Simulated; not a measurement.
Band edges of zincblende SiC (F-43m) under uniaxial stress along [001]

Cell and atoms are relaxed with PBEsol to each stress (compression positive); bands and masses by PBE with spin-orbit coupling, rigid bands (plane waves, PAW). Strains are changes of length against the unloaded cell.

```cif
data_C4Si4
_chemical_formula_sum 'Si4 C4'
_space_group_name_H-M_alt 'F-43m'
_space_group_IT_number 216
_space_group_name_Hall 'F -4 2 3'
_cell_length_a 4.35686
_cell_length_b 4.35686
_cell_length_c 4.35686
_cell_angle_alpha 90.000
_cell_angle_beta 90.000
_cell_angle_gamma 90.000
loop_
_atom_site_label
_atom_site_type_symbol
_atom_site_symmetry_multiplicity
_atom_site_Wyckoff_symbol
_atom_site_fract_x
_atom_site_fract_y
_atom_site_fract_z
_atom_site_occupancy
Si1 Si 4 a 0.00000 0.00000 0.00000 1
C1 C 4 d 0.75000 0.75000 0.75000 1
```
(The calculation used a cell of 2 atoms; values per cell refer to that cell.)

| stress (GPa) | strain [001] (%) | strain [100] (%) | gap (eV) | mₑ* [001] | mₑ* [100] | mₕ* [001] | mₕ* [100] |
|---|---|---|---|---|---|---|---|
| -15.00 | 4.42 | -1.02 | 1.097 | 0.25 | 0.34 | 0.70 | 0.51 |
| -5.00 | 1.53 | -0.38 | 1.261 | 0.24 | 0.35 | 0.75 | 0.59 |
| 0 | 0 | 0 | 1.356 | 0.30 | 0.30 | 0.71 | 0.71 |
| 5.00 | -1.62 | 0.44 | 1.137 | 0.65 | 0.24 | 0.71 | 0.75 |
| 15.00 | -5.27 | 1.55 | 0.652 | 0.59 | 0.25 | 0.54 | 0.67 |

[001] is the direction of the load; [010] strains as [100]. Masses are conductivity masses at 300 K in electron masses.

From the two loads next to zero, find the Young modulus and the ratio of transverse to axial strain.

Between -5.00 and 5.00 GPa the strain along [001] changes by -3.15 % and that along [100] by 0.82 %. The modulus is 10.00/0.0315 = 320 GPa and the ratio of the strains 0.26 (PBEsol, atoms relaxed). Along [001] C₁₁ = E(1 − ν)/((1 + ν)(1 − 2ν)) and C₁₂ = C₁₁ν/(1 − ν), which gives C₁₁ ≈ 390 GPa and C₁₂ ≈ 137 GPa.

How fast does the gap move on either side of zero load?

Under tension, (1.261 − 1.356) eV over -5.00 GPa = 19 meV/GPa, or about -6.2 eV per unit strain; under compression, (1.137 − 1.356) eV over 5.00 GPa = -44 meV/GPa, or about 14 eV per unit strain. The two slopes part by 63 meV/GPa; gaps are resolved to about 0.01 eV, which allows 4 meV/GPa, so they differ, even in sign: the gap has a turning point near zero load.

Take the carrier density and the relaxation time as fixed, so that ρ ∝ m*. What gauge factor (Δρ/ρ)/ε follows for current along [001] at the loads next to zero?

electrons at -5.00 GPa: (0.24/0.30 − 1)/0.0153 ≈ -13; electrons at 5.00 GPa: (0.65/0.30 − 1)/-0.0162 ≈ -72. These are means over a finite load; the small-strain gauge factor differs, most where the load has already emptied the upper valleys or bands. Carriers and loads whose mass moves by under 12 % aren't resolved and aren't listed. The change of shape, which adds a term of order 1 to 2, and that of the scattering between valleys or bands are left out.

Masses are those of dilute carriers in rigid bands with one relaxation time, without polarons. Third decimals of gaps are kept for the arithmetic. Every relaxation keeps the zincblende phase (space group I-4m2 under this load), so a transition, a distortion that breaks the symmetry or fracture can't show.
